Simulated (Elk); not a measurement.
**How far to go with the k-point mesh at a smearing width of 0.02 eV: Yb (Fm-3m, 1 atom in the cell)**

```
CELL_PARAMETERS angstrom
      0.00000     2.75370     2.75370
      2.75370     0.00000     2.75370
      2.75370     2.75370     0.00000
ATOMIC_POSITIONS crystal
  Yb 0.00000 0.00000 0.00000
```

Method of the run: PBE, all-electron FP-LAPW, Elk's shipped species files, APW+lo basis with extra local orbitals run with Elk.

Base settings: xctype = 20; rgkmax = 8; stype = 3; swidth = 0.00367493 Ha; ngridk = 10 10 10; gmaxvr = 16 1/bohr; nxlo = 2; lorbcnd = true; lmaxi = 3.

In this ladder: swidth = 0.000734986 Ha.

Only quantities that move along the ladder and can be compared are tabulated.

The starting cell has typed, rounded lattice constants, without a prior relaxation at this level. Its lattice was rescaled by up to half a per cent. Spin polarisation is off. Values depend on the basis (sphere radii, cutoffs, local orbitals), which need not be converged.

Steps (ngridk): 4 4 4; 5 5 5; 6 6 6; 8 8 8; 9 9 9; 11 11 11; 14 14 14; 17 17 17; 20 20 20; 24 24 24.

**Question.** What is the coarsest ngridk that holds the free energy within 5 meV/atom of the last step, with all finer ones?

**Answer.** 8 8 8; the step before is off by 22 meV/atom.

```csv
ngridk,free energy less the last step's (meV/atom)
4 4 4,-29.15
5 5 5,-19.42
6 6 6,21.82
8 8 8,-4.61
9 9 9,-0.40
11 11 11,0.45
14 14 14,1.38
17 17 17,1.01
20 20 20,1.14
24 24 24,0.00
```
